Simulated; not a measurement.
Levels about the gap of amorphous Ta$_{18}$O$_{18}$N$_{18}$ (54 atoms in a cell of 741 Å³, 8.51 g/cm³; zone centre alone, so wide bands show as single levels with stretches between that a denser mesh fills), at the geometry that PBE relaxed, where it gives 4.1 GPa on a denser mesh. The participation number counts the atoms over which a state spreads; weights are charges in smoothed Voronoi cells. The levels come from a single point, so bond lengths are those of that geometry. Method of the levels: PBE, scalar-relativistic without spin-orbit coupling. Sampling: the zone centre alone; Fermi-Dirac width 0.02 eV; no spin polarisation.

Preparation: random packing, a CHGNet melt and quench, and a DFT relaxation. O and N atoms were pushed apart under 1.9 Å during the dynamics, to hinder bonds among them. It is the lowest in DFT energy of 2 quenches. It is a model cell: composition and starting density were chosen by hand, and all elements were melted together. No dispersion term was used. Its density started from a set value of 8.51 and ended at 8.51 g/cm³. Cooling (nominally 150 K/ps over its main leg) ran many orders faster than in experiment, which tends to leave more defects and strain. One small periodic cell is one sample of the glass; other quenches scatter about these values. The volume was held where the preparation left it, at a PBE pressure of 4.1 GPa. Stress components on the final sampling reach 5.2 GPa. On a 2×2×2 Γ-centred mesh force components of up to 0.27 eV/Å stay, since the relaxation ran on the zone centre alone.

```
E - E(highest filled), eV  filling  participation number        largest on  weight N  weight Ta  weight O
-------------------------  -------  --------------------  ----------------  --------  ---------  --------
-0.76                       filled                  20.1   N, 3 neighbours      0.60       0.10      0.31
-0.74                       filled                  14.0   N, 2 neighbours      0.71       0.13      0.17
-0.72                       filled                  14.8   N, 2 neighbours      0.71       0.15      0.13
-0.60                       filled                   9.4   N, 2 neighbours      0.69       0.13      0.18
-0.37                       filled                  13.3   N, 3 neighbours      0.71       0.13      0.16
-0.23                       filled                  12.7   N, 3 neighbours      0.74       0.13      0.13
0.00                        filled                  10.4   N, 2 neighbours      0.77       0.14      0.09
1.84                         empty                  22.5  Ta, 5 neighbours      0.24       0.60      0.16
2.10                         empty                  18.7  Ta, 5 neighbours      0.18       0.61      0.21
2.26                         empty                  23.6  Ta, 6 neighbours      0.23       0.64      0.13
2.31                         empty                  27.6  Ta, 5 neighbours      0.22       0.65      0.14
2.36                         empty                  23.9  Ta, 6 neighbours      0.23       0.63      0.15
2.46                         empty                  24.1  Ta, 6 neighbours      0.25       0.62      0.13
2.49                         empty                  21.2  Ta, 5 neighbours      0.21       0.65      0.14
```

Most localised among these is the filled level at -0.60 eV, on a N atom, which has 2 neighbours (Ta 1.85 Å, Ta 1.88 Å).
